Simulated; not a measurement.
Input and output of a self-consistent single point for TiB2 (P1, 3 atoms in the cell) (unnamed code).

Computed with PBE (plane waves, PAW; the unnamed code).

The change in words: lattice scaled by 0.98. Reference geometry:
```xyz
3
Lattice="1.5150 -2.6241 0.0000 1.5150 2.6241 0.0000 0.0000 0.0000 3.2300" Properties=species:S:1:pos:R:3 pbc="T T T"
Ti    -0.0168     0.0199     0.0114
B      1.4997     0.8342     1.5472
B      1.5470    -0.8541     1.6714
```

Reference input (self-consistent single point, DFT, PBE, plane waves, default PAW files): kpoints.mp_grid.grid = 8 8 7; hamiltonian.xc = pbe; hamiltonian.pseudopotentials = {kind: paw} (the program's default PAW files); scf.occupations.method = gaussian; scf.occupations.width = 0.2 eV. This run's input differs from it in these lines:

Unnamed-code input:
```diff
@@ -2,9 +2,9 @@
   lattice:
-    - [1.515000, -2.624057, 0.000000]
-    - [1.515000, 2.624057, 0.000000]
-    - [0.000000, 0.000000, 3.230000]
+    - [1.484700, -2.571576, 0.000000]
+    - [1.484700, 2.571576, 0.000000]
+    - [0.000000, 0.000000, 3.165400]
   atoms:
-    - { symbol: Ti, position_ang: [-0.016768, 0.019911, 0.011421] }
-    - { symbol: B, position_ang: [1.499744, 0.834198, 1.547225] }
-    - { symbol: B, position_ang: [1.547024, -0.854110, 1.671354] }
+    - { symbol: Ti, position_ang: [-0.016433, 0.019513, 0.011193] }
+    - { symbol: B, position_ang: [1.469749, 0.817514, 1.516280] }
+    - { symbol: B, position_ang: [1.516084, -0.837027, 1.637927] }
 kpoints:
```

The program printed (abridged):

```
SCF iter   1: F=—  HF=-2814.507782 eV  |F-HF|=—  |Δ(HF+E_count)|=         —  Δρ=3.03e-3  dr2=1.71e-3  ethr=1.77e-3  ⟨swp⟩=4.5  Hψ=14505  notcnv=0
all-band conjugate gradients solve this SCF's bands
preconditioner: auto → none
SCF iter   2: F=—  HF=-2814.507069 eV  |F-HF|=—  |Δ(HF+E_count)|=   7.13e-4  Δρ=1.02e-3  dr2=1.26e-4  ethr=9.48e-6  ⟨swp⟩=2.3  Hψ=6342  notcnv=0
SCF iter   3: F=—  HF=-2814.507087 eV  |F-HF|=—  |Δ(HF+E_count)|=   1.77e-5  Δρ=2.61e-4  dr2=5.64e-6  ethr=7.02e-7  ⟨swp⟩=2.5  Hψ=3680  notcnv=0
SCF iter   4: F=—  HF=-2814.507095 eV  |F-HF|=—  |Δ(HF+E_count)|=   8.49e-6  Δρ=2.03e-5  dr2=3.36e-8  ethr=3.13e-8  ⟨swp⟩=2.0  Hψ=3295  notcnv=0
iter 5 did not close the SCF: its close was put off for the readings that it lacked (scf_convergence_deferred on its scf_iter line)
SCF iter   5: F=-2814.507095 eV  HF=-2814.507096 eV  |F-HF|=1.87e-9  |Δ(HF+E_count)|=   2.88e-8  Δρ=3.94e-6  dr2=2.91e-9  ethr=1.87e-10  ⟨swp⟩=2.2  Hψ=4607  notcnv=0
SCF iter   6: F=-2814.507096 eV  HF=-2814.507096 eV  |F-HF|=2.32e-11  |Δ(HF+E_count)|=  6.83e-10  Δρ=1.05e-6  dr2=1.31e-10  ethr=1.62e-11  ⟨swp⟩=1.1  Hψ=8481  notcnv=0
SCF 1 converged in 6 iterations: F = -2814.507096 eV  dr2 = 1.31e-10
Free energy (F): -2814.507096 eV
Internal energy: -2814.502590 eV  (E = F + TS)
E sigma→0 (E₀):  -2814.504843 eV
Entropy (-TS):   -0.004505 eV (-1.502 meV/atom)
Fermi energy:    16.213711 eV
--- Forces (eV/Å), atoms counted from 1 ---
  atom   1  Ti     0.40863004    -0.45850994    -0.29549663
  atom   2  B      0.50244476     1.36968664     0.96965565
  atom   3  B     -0.91107505    -0.91117591    -0.67416811
--- Stress (GPa, compression-positive) ---
       18.842155      -0.827461       0.029207
       -0.827461      22.394662       0.221951
        0.029207       0.221951      14.367875
  P = ⅓ Tr σ = 18.5349 GPa (185.349 kbar)
  The stress holds the Pulay correction. Without it, at fixed plane waves, as pw.x and ABINIT print it: P = 18.3016 GPa
```

The run converged in 6 iterations. Against the reference run the free energy rises by 29.5 meV/atom, the pressure goes from 1.07 to 18.53 GPa and the largest force goes from 1.532 to 1.752 eV/Å.

The starting cell has typed, rounded lattice constants, without a prior relaxation at this level. Its atoms were displaced at random from the sites of space group no. 191. For this run, on top of that: lattice scaled by 0.98. Spin polarisation is off. With a pressure of about 19 GPa the cell is away from its equilibrium volume at this level. Forces in this geometry exceed 1 eV/Å. The unnamed code's pressure includes its estimate of the finite-basis (Pulay) stress.
